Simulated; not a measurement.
Start from HgS in the zinc blende structure (space group F-43m, No. 216).

```yaml
crystal:
  lattice:
    - [0.00000, 2.99579, 2.99579]
    - [2.99579, 0.00000, 2.99579]
    - [2.99579, 2.99579, 0.00000]
  atoms:
    - { symbol: Hg, position: [0.00000, 0.00000, 0.00000] }
    - { symbol: S, position: [0.25000, 0.25000, 0.25000] }
```

Cartesian axes are those of the cell as printed.

Computed with DFT with PBE, PAW potentials and a 420 eV plane-wave cutoff, scalar-relativistic without spin-orbit coupling.

Before the change:

| Property | Value |
|---|---|
| Pressure | 0.0 GPa |
| Shortest interatomic distance | 2.594 Å |

One thing is altered: compressive biaxial strain of 1.50 % in the plane normal to [001], as in epitaxy on a mismatched substrate; the out-of-plane cell vector and the atoms relax.

Question: What happens to the energy relative to the base?

Answer: The energy rises by 1.6 meV/atom.

Question: What happens to the pressure?

Answer: The pressure (mean of the normal stresses, compression positive) goes from zero to 0.4 GPa.

Question: Estimate the effect on the shortest interatomic distance.

Answer: The shortest interatomic distance decreases by 0.0068 Å to 2.588 Å.

A case with no gap was solved on a k-mesh chosen for an insulator, which is coarse for it. Stability against distortions was not tested. The final runs are not spin-polarised.
